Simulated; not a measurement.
Electronic density of states of amorphous IGZO (In$_{14}$Ga$_{6}$Zn$_{6}$O$_{36}$), density 6.04 g/cm³, on a 2×2×2 Γ-centred mesh with a Gaussian width of 0.1 eV; energies count from the Fermi level, whose place inside the gap is arbitrary. Cell and mesh are small, so fine structure isn't converged. Calculation: PBE, scalar-relativistic without spin-orbit coupling (plane waves to 420 eV, PAW). Sampling: a 2×2×2 Γ-centred mesh; Fermi-Dirac width 0.02 eV; no spin polarisation. At PBE the levels at the filled edge of the gap are localised (band-tail or defect states).

Preparation: random packing, a CHGNet melt and quench, and a DFT relaxation. O atoms were pushed apart under 1.9 Å during the dynamics, to hinder bonds among them. The hot cell started wider than the set density and was brought back towards it in steps. It is the lowest in DFT energy of 2 quenches. It is a model cell: composition and starting density were chosen by hand, and all elements were melted together. No dispersion term was used. Its density started from a set value of 6.16 and ended at 6.04 g/cm³. Cooling (nominally 190 K/ps over its main leg) ran many orders faster than in experiment, which tends to leave more defects and strain. One small periodic cell is one sample of the glass; other quenches scatter about these values. The volume was free in the relaxation, at fixed shape. Stress components on the final sampling reach 2.6 GPa.

(E - EF (eV), states/(eV atom)): (-12.00, 0.35); (-11.90, 0.20); (-11.80, 0.16); (-11.70, 0.05); (-11.60, 0.00); (-11.50, 0.00); (-11.40, 0.00); (-11.30, 0.00); (-11.20, 0.00); (-11.10, 0.00); (-11.00, 0.00); (-10.90, 0.00); (-10.80, 0.00); (-10.70, 0.00); (-10.60, 0.00); (-10.50, 0.00); (-10.40, 0.00); (-10.30, 0.00); (-10.20, 0.00); (-10.10, 0.00); (-10.00, 0.00); (-9.90, 0.00); (-9.80, 0.00); (-9.70, 0.00); (-9.60, 0.00); (-9.50, 0.00); (-9.40, 0.00); (-9.30, 0.00); (-9.20, 0.00); (-9.10, 0.00); (-9.00, 0.00); (-8.90, 0.00); (-8.80, 0.00); (-8.70, 0.00); (-8.60, 0.00); (-8.50, 0.00); (-8.40, 0.00); (-8.30, 0.00); (-8.20, 0.00); (-8.10, 0.00); (-8.00, 0.00); (-7.90, 0.00); (-7.80, 0.00); (-7.70, 0.00); (-7.60, 0.00); (-7.50, 0.00); (-7.40, 0.00); (-7.30, 0.00); (-7.20, 0.00); (-7.10, 0.00); (-7.00, 0.00); (-6.90, 0.00); (-6.80, 0.00); (-6.70, 0.04); (-6.60, 0.14); (-6.50, 0.17); (-6.40, 0.19); (-6.30, 0.23); (-6.20, 0.34); (-6.10, 0.36); (-6.00, 0.37); (-5.90, 0.45); (-5.80, 0.55); (-5.70, 0.59); (-5.60, 0.64); (-5.50, 0.65); (-5.40, 0.67); (-5.30, 0.82); (-5.20, 1.02); (-5.10, 1.15); (-5.00, 1.16); (-4.90, 1.10); (-4.80, 1.13); (-4.70, 1.11); (-4.60, 0.90); (-4.50, 0.68); (-4.40, 0.68); (-4.30, 0.66); (-4.20, 0.63); (-4.10, 0.60); (-4.00, 0.59); (-3.90, 0.57); (-3.80, 0.53); (-3.70, 0.52); (-3.60, 0.58); (-3.50, 0.60); (-3.40, 0.57); (-3.30, 0.61); (-3.20, 0.61); (-3.10, 0.60); (-3.00, 0.64); (-2.90, 0.64); (-2.80, 0.64); (-2.70, 0.72); (-2.60, 0.72); (-2.50, 0.70); (-2.40, 0.68); (-2.30, 0.72); (-2.20, 0.72); (-2.10, 0.75); (-2.00, 0.74); (-1.90, 0.77); (-1.80, 0.81); (-1.70, 0.87); (-1.60, 0.92); (-1.50, 0.90); (-1.40, 0.88); (-1.30, 0.92); (-1.20, 0.95); (-1.10, 0.96); (-1.00, 1.02); (-0.90, 1.02); (-0.80, 0.99); (-0.70, 0.91); (-0.60, 0.71); (-0.50, 0.63); (-0.40, 0.52); (-0.30, 0.22); (-0.20, 0.03); (-0.10, 0.00); (0.00, 0.00); (0.10, 0.00); (0.20, 0.01); (0.30, 0.02); (0.40, 0.01); (0.50, 0.00); (0.60, 0.00); (0.70, 0.00); (0.80, 0.00); (0.90, 0.00); (1.00, 0.00); (1.10, 0.00); (1.20, 0.00); (1.30, 0.00); (1.40, 0.01); (1.50, 0.04); (1.60, 0.05); (1.70, 0.06); (1.80, 0.06); (1.90, 0.03); (2.00, 0.01); (2.10, 0.04); (2.20, 0.07); (2.30, 0.06); (2.40, 0.08); (2.50, 0.09); (2.60, 0.10); (2.70, 0.09); (2.80, 0.05); (2.90, 0.03); (3.00, 0.05); (3.10, 0.08); (3.20, 0.07); (3.30, 0.09); (3.40, 0.16); (3.50, 0.16); (3.60, 0.19); (3.70, 0.19); (3.80, 0.19); (3.90, 0.22); (4.00, 0.18); (4.10, 0.17); (4.20, 0.27); (4.30, 0.27); (4.40, 0.22); (4.50, 0.20); (4.60, 0.22); (4.70, 0.28); (4.80, 0.26); (4.90, 0.25); (5.00, 0.30); (5.10, 0.32); (5.20, 0.31); (5.30, 0.30); (5.40, 0.33); (5.50, 0.28); (5.60, 0.26); (5.70, 0.29); (5.80, 0.30); (5.90, 0.27); (6.00, 0.24); (6.10, 0.28); (6.20, 0.30); (6.30, 0.29); (6.40, 0.31); (6.50, 0.35); (6.60, 0.34); (6.70, 0.29); (6.80, 0.34); (6.90, 0.38); (7.00, 0.35); (7.10, 0.33); (7.20, 0.35); (7.30, 0.30); (7.40, 0.32); (7.50, 0.36); (7.60, 0.38); (7.70, 0.33)

The level gap on this mesh is 0.65 eV; the broadening fills part of it in the curve. The small peak at 0.30 eV is the bottom of the strongly dispersive conduction band, at Γ. The zeros from 0.50 to 1.30 eV are an artefact of the coarse mesh, not a second gap: the band runs on through that range, but no k-point of the mesh samples it there. The peaks and dips just above are likewise shaped by the mesh.
